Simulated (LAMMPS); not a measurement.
Size series of Si (diamond structure), shape sphere, heated in steps. The energies are at 0 K, for spheres as cut from the crystal, before heating lets them rearrange to a clearly lower energy.

Computed with classical MD, pair style tersoff, file Si.tersoff; code LAMMPS.

```csv
atoms,energy above bulk (eV/atom)
87,0.778
175,0.546
1683,0.297
```

**Question.** Fit a straight line, y = a + b x^(-1/3), to these rows (x is the first column, y the second) and predict the run at x = 705.

**Answer.** Least squares gives a = 0.0053416 and b = 3.285. At x = 705 the fit predicts 0.374 eV/atom. The run itself gave 0.360 eV/atom, so the fit is 4 % high.

Caution (2 of the 4 runs): the potential energy dips on heating as the particle rearranges, so no melting point is read from it.
